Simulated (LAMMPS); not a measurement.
Molecular dynamics of a wire of HgSe (zinc blende), 30 Å across along [-1-12] of the conventional cell, 2548 atoms, pulled at 1e+09 /s and 300 K to an engineering strain of 0.35.

All values are model results, not measurements: classical MD, pair style sw, file CdTeZnSeHgS0.sw (LAMMPS).

```
engineering strain  engineering stress (GPa)
------------------  ------------------------
0.002200                               0.099
0.005700                               0.201
0.009200                               0.364
0.01270                                0.486
0.01620                                0.655
0.01970                                0.775
0.02320                                0.919
0.02670                                 1.05
0.03020                                 1.19
0.03370                                 1.35
0.03720                                 1.43
0.04070                                 1.59
0.04420                                 1.71
0.04770                                 1.86
0.05120                                 1.97
0.05470                                 2.12
0.05830                                 2.23
0.06180                                 2.32
0.06530                                 2.49
0.06880                                 2.56
0.07230                                 2.72
0.07580                                 2.78
0.07930                                 2.92
0.08280                                 2.95
0.08630                                 3.09
0.08980                                 3.17
0.09330                                 3.25
0.09680                                 3.28
0.1003                                  3.37
0.1038                                  3.42
0.1073                                  3.49
0.1108                                  3.59
0.1143                                  3.49
0.1178                                  3.42
0.1213                                  2.68
0.1248                                  1.75
0.1283                                  1.29
0.1318                                 0.971
0.1353                                 0.766
0.1388                                 0.786
0.1423                                 0.792
0.1459                                 0.643
0.1494                                 0.537
0.1529                                 0.730
0.1564                                 0.676
0.1599                                 0.641
0.1634                                 0.668
0.1669                                 0.732
0.1704                                 0.660
0.1739                                 0.450
0.1774                                 0.419
0.1809                                 0.468
0.1844                                 0.483
0.1879                                 0.456
0.1914                                 0.428
0.1949                                 0.491
0.1984                                 0.465
0.2019                                 0.526
0.2054                                 0.532
0.2089                                 0.441
0.2124                                 0.252
0.2159                                 0.358
0.2194                                 0.371
0.2229                                 0.415
0.2264                                 0.450
0.2299                                 0.442
0.2335                                 0.543
0.2370                                 0.331
0.2405                                 0.229
0.2440                                 0.277
0.2475                                 0.287
0.2510                                 0.226
0.2545                                 0.198
0.2580                                 0.261
0.2615                                 0.313
0.2650                                 0.299
0.2685                                 0.360
0.2720                                 0.321
0.2755                                 0.262
0.2790                                 0.163
0.2825                                 0.200
0.2860                                 0.249
0.2895                                 0.165
0.2930                                 0.188
0.2965                                 0.218
0.3000                                 0.208
0.3035                                 0.317
0.3070                                 0.283
0.3105                                 0.250
0.3140                                 0.285
0.3175                                 0.233
0.3211                                 0.214
0.3246                                 0.005
0.3281                                 0.070
0.3316                                 0.121
0.3351                                 0.044
0.3386                                 0.172
0.3421                                 0.156
0.3456                                 0.122
0.3491                                 0.212
```

### Question
Extract the Young's modulus (slope to 2 % strain), the mean stress over the last third.

### Answer
Young's modulus (slope to 2 % strain): 41 GPa; mean stress over the last third: 0.23 GPa.
